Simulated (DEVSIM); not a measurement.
Structure: Al/ZrO2/p-GaSb capacitor, at 300 K.

| layer (left to right) | material | thickness (nm) | Na (cm⁻³) |
|---|---|---|---|
| 1 | ZrO2 | 25.0 | - |
| 2 | GaSb | 14000 | 9e13 |

Metal gate on the left, work function 4.1 eV. Fixed charge at the semiconductor interface 0 cm⁻² (in units of +e); no interface traps.

The device is made up for the run: typed textbook-type constants, with dimensions and the other settings drawn at random. Values at 300 K.

```
parameter      ZrO2    GaSb
-------------  ----  ------
gap (eV)        5.7   0.726
affinity (eV)   2.6    4.06
permittivity     25    15.7
Nc (cm⁻³)         -  2.1e17
Nv (cm⁻³)         -  1.8e19
```

Model (solved in DEVSIM): 1D Poisson equation in equilibrium, Boltzmann statistics, complete ionisation; no quantum confinement or tunnelling. Metal contacts follow the ideal Schottky-Mott rule: no Fermi-level pinning, no interface dipoles.

Q: Tabulate band edges, carrier densities and field at -0.25 V on the gate.

A: Energies count from the Fermi level of the right contact; mesh points crowd at the junctions.

```json
[
 {"x (μm)": "0.000", "Ec (eV)": "1.750", "Ev (eV)": "-3.950", "n (cm⁻³)": "< 1e2", "p (cm⁻³)": "< 1e2", "field (V/cm)": "870"},
 {"x (μm)": "0.001842", "Ec (eV)": "1.750", "Ev (eV)": "-3.950", "n (cm⁻³)": "< 1e2", "p (cm⁻³)": "< 1e2", "field (V/cm)": "870"},
 {"x (μm)": "0.006329", "Ec (eV)": "1.751", "Ev (eV)": "-3.949", "n (cm⁻³)": "< 1e2", "p (cm⁻³)": "< 1e2", "field (V/cm)": "870"},
 {"x (μm)": "0.01583", "Ec (eV)": "1.751", "Ev (eV)": "-3.949", "n (cm⁻³)": "< 1e2", "p (cm⁻³)": "< 1e2", "field (V/cm)": "870"},
 {"x (μm)": "0.02312", "Ec (eV)": "1.752", "Ev (eV)": "-3.948", "n (cm⁻³)": "< 1e2", "p (cm⁻³)": "< 1e2", "field (V/cm)": "870"},
 {"x (μm)": "0.02499", "Ec (eV)": "1.752", "Ev (eV)": "-3.948", "n (cm⁻³)": "< 1e2", "p (cm⁻³)": "< 1e2", "field (V/cm)": "1100"},
 {"x (μm)": "0.02684", "Ec (eV)": "0.292", "Ev (eV)": "-0.434", "n (cm⁻³)": "2.6e12", "p (cm⁻³)": "9.4e11", "field (V/cm)": "1400"},
 {"x (μm)": "0.03508", "Ec (eV)": "0.294", "Ev (eV)": "-0.432", "n (cm⁻³)": "2.5e12", "p (cm⁻³)": "9.8e11", "field (V/cm)": "1400"},
 {"x (μm)": "0.05388", "Ec (eV)": "0.296", "Ev (eV)": "-0.430", "n (cm⁻³)": "2.2e12", "p (cm⁻³)": "1.1e12", "field (V/cm)": "1400"},
 {"x (μm)": "0.1069", "Ec (eV)": "0.303", "Ev (eV)": "-0.423", "n (cm⁻³)": "1.7e12", "p (cm⁻³)": "1.4e12", "field (V/cm)": "1300"},
 {"x (μm)": "0.2458", "Ec (eV)": "0.320", "Ev (eV)": "-0.406", "n (cm⁻³)": "8.7e11", "p (cm⁻³)": "2.8e12", "field (V/cm)": "1200"},
 {"x (μm)": "0.8563", "Ec (eV)": "0.373", "Ev (eV)": "-0.352", "n (cm⁻³)": "1.1e11", "p (cm⁻³)": "2.2e13", "field (V/cm)": "600"},
 {"x (μm)": "2.248", "Ec (eV)": "0.408", "Ev (eV)": "-0.318", "n (cm⁻³)": "3.0e10", "p (cm⁻³)": "8.1e13", "field (V/cm)": "56"},
 {"x (μm)": "5.969", "Ec (eV)": "0.410", "Ev (eV)": "-0.316", "n (cm⁻³)": "2.7e10", "p (cm⁻³)": "9.0e13", "field (V/cm)": "≈ 0"},
 {"x (μm)": "11.81", "Ec (eV)": "0.410", "Ev (eV)": "-0.316", "n (cm⁻³)": "2.7e10", "p (cm⁻³)": "9.0e13", "field (V/cm)": "≈ 0"},
 {"x (μm)": "13.20", "Ec (eV)": "0.410", "Ev (eV)": "-0.316", "n (cm⁻³)": "2.7e10", "p (cm⁻³)": "9.0e13", "field (V/cm)": "≈ 0"},
 {"x (μm)": "13.72", "Ec (eV)": "0.410", "Ev (eV)": "-0.316", "n (cm⁻³)": "2.7e10", "p (cm⁻³)": "9.0e13", "field (V/cm)": "≈ 0"},
 {"x (μm)": "13.91", "Ec (eV)": "0.410", "Ev (eV)": "-0.316", "n (cm⁻³)": "2.7e10", "p (cm⁻³)": "9.0e13", "field (V/cm)": "≈ 0"},
 {"x (μm)": "13.99", "Ec (eV)": "0.410", "Ev (eV)": "-0.316", "n (cm⁻³)": "2.7e10", "p (cm⁻³)": "9.0e13", "field (V/cm)": "≈ 0"},
 {"x (μm)": "14.02", "Ec (eV)": "0.410", "Ev (eV)": "-0.316", "n (cm⁻³)": "2.7e10", "p (cm⁻³)": "9.0e13", "field (V/cm)": "≈ 0"},
 {"x (μm)": "14.02", "Ec (eV)": "0.410", "Ev (eV)": "-0.316", "n (cm⁻³)": "2.7e10", "p (cm⁻³)": "9.0e13", "field (V/cm)": "≈ 0"},
 {"x (μm)": "14.03", "Ec (eV)": "0.410", "Ev (eV)": "-0.316", "n (cm⁻³)": "2.7e10", "p (cm⁻³)": "9.0e13", "field (V/cm)": "≈ 0"}
]
```
